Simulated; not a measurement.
## N on the 1x1 (111) surface of fcc Pt, one in a 1x1 cell, started at the site 'bridge Pt-Pt (span 2.8 Å)'

Level of theory: PBE (plane waves to 420 eV, PAW).

Slab: 5 atoms, 6.9 Å thick at the start under the adsorbate (thin: gaps and levels are the slab's own); k 12x12x1, smearing 0.1 eV, dipole-corrected; 2 atoms held, the rest relaxed; symmetry of the start imposed; no spin, no spin-orbit, no U, no dispersion correction. At the end it is bonded to 3 Pt. In PBE it is, or lies within 0.03 eV of, the lowest of the starts that converged.

| Property | Result |
|---|---|
| adsorption energy against ½ N2(g) | 1.57 eV |
| work function of the top face | 7.02 eV |
| change of the work function | 1.34 eV |
| change of the step from the bottom to the top vacuum level, against the clean slab | 1.33 eV |
| energy released by relaxation | 1.59 eV |
| height of the binding atom over the mean of the host atoms within 0.3 Å of the top one | 1.153 Å |
| nearest host atoms of the binding atom | Pt at 1.99 Å, Pt at 3.88 Å, Pt at 5.84 Å |
| largest move of a host atom | 0.12 Å |
| note | the adsorbate left its starting site by 0.8 Å |
| cost | about 2.1 core-minutes (a rough figure) |

A negative adsorption energy means that the adsorbate is more stable on the surface than in its reference.
